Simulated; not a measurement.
AlP (F-43m), PBEsol with spin-orbit coupling, rigid bands: Condition of this run: hydrostatic pressure 2 GPa (the target of the relaxation). band gap 1.39 eV, N_c = 1.68e19 cm⁻³ and N_v = 5.84e19 cm⁻³ at 300 K, conductivity masses of 0.328 mₑ (electrons) and 0.678 mₑ (holes). Take k_BT = 0.02585 eV.

### Question
What built-in voltage has an abrupt junction with N_A = 1e17 and N_D = 1e18 cm⁻³, all dopants ionised?

### Answer
V_bi = E_g/e − (k_BT/e) ln(N_c N_v/(N_A N_D)) = 1.39 − 0.02585 × 9.19 = 1.15 V. It follows the computed gap one for one.

### Question
What thermal injection velocity √(2k_BT/πm) limits a ballistic channel?

### Answer
9.39e6 cm/s for electrons and 6.53e6 cm/s for holes, a ratio of √(m_h/m_e) = 1.44, for dilute carriers.

### Question
A film of it is 2 nm thick. Estimate the confinement energies in an infinite well.

### Answer
ħ²π²/(2m t²) = 0.376 eV·nm²/(m/mₑ × t²) gives 287 meV for electrons and 139 meV for holes, so the gap would widen to about 1.82 eV. Finite barriers and nonparabolic bands lower this, and with several valleys or bands the heaviest mass along the normal sets the lowest level, not this average.

Rigid, parabolic bands with the computed gap; masses take one relaxation time for all states.
